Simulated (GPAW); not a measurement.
**σxx against uniaxial strain in rock-salt HfN (space group 225): C11 (GPAW, PBE)**

```
CELL_PARAMETERS angstrom
      0.00000     2.27521     2.27521
      2.24108     0.00000     2.27521
      2.24108     2.27521     0.00000
ATOMIC_POSITIONS crystal
  Hf 0.00000 0.00000 0.00000
  N  0.50000 0.50000 0.50000
```

Method: PBE, GPAW PAW datasets PBE (gpaw-data 1.0.1) (plane waves; GPAW). Settings: mode = pw; ecut = 1040 eV; xc = PBE; kpts = 24 24 24; mesh shift (steps) = 0 0 0; occupations.name = fermi-dirac; occupations.width = 0.05 eV; nbands = -10; convergence.density = 1e-06 e/electron; convergence.energy = 1e-06 eV/electron; symmetry.symmorphic = false; symmetry.tolerance = 0.0005; maxiter = 100. The cell above is the first row's. The rows stretch one cube axis (x) by the strain ε and hold the other two. Stress is positive in tension. In all rows fractional positions and the k mesh are held.

| ε (%) | σxx (GPa) |
|---|---|
| -1.5 | -9.67 |
| -1.0 | -6.25 |
| -0.5 | -3.02 |
| 0.0 | 0.03 |
| 0.5 | 2.90 |
| 1.0 | 5.59 |
| 1.5 | ? |

Problem. Fit σxx against ε with a parabola, and predict the withheld value at ε = 1.5.

Solution. Least squares gives σxx = 0.031 + 5.9211·ε - 0.3636·ε². Residuals (row less fit): -0.001, 0.004, 0.000, -0.001, -0.001, 0.002; standard error 0.003 (degrees of freedom: 3). The slope at ε = 0, 5.9211 GPa per cent, gives C11 ≈ 100 × 5.9211 = 592 GPa, for the static lattice. At the withheld row, σxx = 0.031 + 5.9211 × 1.5 - 0.3636 × 1.5² = 8.095 GPa. The calculation gives 8.10 GPa, 0.005 GPa above the prediction (under 0.05 % of the range of σxx in the table). The row lies outside the fitted rows, so this is an extrapolation. From the scatter of the fitted rows alone, a prediction at this place has a standard error of 0.005 GPa, so the miss is 1.0 times that.

Carrying the step between the two nearest rows on in a straight line would have given 8.28, off by 0.18; series whose last step already gives the withheld value aren't shown. The reference cell has the volume at which an earlier scan in this program and functional put its minimum by a fit. The runs keep the symmetry of the cell, so they don't test it for distortions. The unstrained cell stands at a pressure of -0.03 GPa, and the constants belong to that pressure. By symmetry this strain leaves no force on the atoms; the largest in the rows is 0.000 eV/Å. Spin-orbit coupling is off. Without a gap such slopes are sensitive to mesh and smearing. 1 of the planned runs didn't end soundly and are left out. Cutoffs and mesh are single choices, not tested for convergence of this quantity. Series with a scatter that would blur these digits, or in which a gap closes, are not shown. Strain series were run only where this level's volume lies within 10 % of a first guess from the measured size.
